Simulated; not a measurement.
Start from CsPbBr$_{3}$ in the cubic perovskite structure (space group Pm-3m, No. 221; a = 5.872 Å). Axes: x, y, z lie along the cube axes.

The change: uniaxial strain ε_xx = +4.18 %, all other strain components held at zero, atoms relaxed at fixed cell.

Levels (PAW): PBEsol (420 eV, no spin-orbit coupling); PBEsol+SOC (420 eV, with spin-orbit coupling).

The geometry is relaxed with PBEsol.

* **PBEsol pressure**: -0.72 GPa
* **PBEsol hole mass**: 0.19 mₑ along x, 0.14 mₑ across (at A)
* **PBEsol band gap**: 1.41 eV

### Question
How does going to PBEsol+SOC change the pressure, hole mass and band gap?

### Answer
The pressure drops by 0.08 GPa, from -0.72 GPa to -0.80 GPa; the hole mass changes from 0.19 mₑ along x, 0.14 mₑ across (at A) to 0.10 mₑ along x, 0.074 mₑ across (at A); the band gap drops by 1.05 eV to 0.36 eV.

Single points use the geometry relaxed with PBEsol. The spin-orbit shifts are approximate. Spin-orbit coupling, missing from the scalar runs, can matter with Pb. Effective masses come from finite differences of ±0.01 Å⁻¹. No phonon test of stability was made. Many cubic perovskites are stable only at high temperature; tilts and polar distortions were not tested. This is not the structure that CsPbBr3 has at room temperature and ambient pressure.
